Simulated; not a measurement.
## Mg, response to strain

The parent structure is Mg in the hcp (Mg type) structure (space group P6_3/mmc, No. 194; a = 3.195 Å, c = 5.197 Å; relaxed with 0.1 eV smearing). Axes: x lies along a and z along c of the hexagonal cell.

Strains are applied to the cell and any free atomic positions relax; under biaxial strain the out-of-plane vector relaxes too.

Method: Kohn–Sham DFT with the PBE functional, run with PAW and 420 eV plane waves, spin-orbit coupling left out.

Candidates:
(a) biaxial strain +1.50 %, plane normal [001], relaxed out of plane
(b) biaxial strain +2.50 %, plane normal [001], relaxed out of plane
(c) biaxial strain +2.00 %, plane normal [001], relaxed out of plane

Question: Order them by out-of-plane strain, lowest first.

Answer: (b) biaxial strain +2.50 %, plane normal [001], relaxed out of plane (-1.62 %), (c) biaxial strain +2.00 %, plane normal [001], relaxed out of plane (-1.29 %), (a) biaxial strain +1.50 %, plane normal [001], relaxed out of plane (-0.95 %)

No phonon test of stability was made.
